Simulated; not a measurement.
Consider the energy of the reaction as written. Reaction: cell B → cell A. The sign is products less reactants.

Cell A: a sheet of composition As2, 2 atoms, hexagonal cell of 4.35 Å (16.4 Å²), symmetry P6/mmm, 0.0 Å thick under 16 Å of vacuum, in-plane vectors relaxed; planes from bottom to top: As2, all atoms in one plane; a model cell; spin state with PBE: run without spin, k-point mesh 12×12×1.
```
CELL_PARAMETERS angstrom
      4.35208     0.00000     0.00000
     -2.17604     3.76902     0.00000
      0.00000     0.00000    16.00000
ATOMIC_POSITIONS crystal
  As 0.33333 0.66667 0.50000
  As 0.66667 0.33333 0.50000
```

Cell B: a layer of As (R-3m), 2 atoms, hexagonal cell of 3.78 Å (12.4 Å²), symmetry P-3m1, 1.3 Å thick under 16 Å of vacuum, in-plane vectors held at the crystal's; planes from bottom to top: As × 2; all atoms within 0.5 Å of the crystal's sites, so no reconstruction; spin state with PBE: run without spin, k-point mesh 9×9×1.
```
As
1.0
    3.78374     0.00000     0.00000
   -1.89187     3.27682     0.00000
    0.00000     0.00000    17.32390
As
2
Direct
  0.33333   0.66667   0.53876
  0.66667   0.33333   0.46124
```

Computed with an electronic-structure code (plane waves, PAW), the program's default PAW set, cutoff 420 eV, 500 eV for r2SCAN. The structures are at rest with PBE+D3(BJ), within the held lattices; other levels are single points on them. HSE06 runs on coarser k-point meshes, mended by the PBE difference between the two meshes. Neutral cells; Fermi-Dirac smearing of at most 0.05 eV in the solids, energies taken to zero width. The lattices are those relaxed with PBE+D3(BJ), so at other levels the solids can be strained, which adds to the spread. A dispersion term (D3(BJ), or D4 for r2SCAN) was computed beside these levels and is taken off wherever the name lacks it. Nuclei at rest; no vibrational terms. The cells' k-point meshes differ in density, so the last digit is unsettled. Cell A has symmetry P6/mmm and got no random move, so less symmetric positions, which may lie lower, weren't tried.

Q: Predict the value from HSE06.

A: 1.40 eV, for cell B → cell A.

Q: List the value at the remaining levels and say how far they part.

A: 
```
Level       value (eV)  less HSE06
----------  ----------  ----------
PBE               1.08       -0.32
PBE+D3(BJ)        1.17       -0.23
r2SCAN            1.29       -0.11
r2SCAN+D4         1.31       -0.09
```

The levels span 0.32 eV, from PBE (1.08) to HSE06 (1.40).

The program is a quantum-chemistry and plane-wave code.
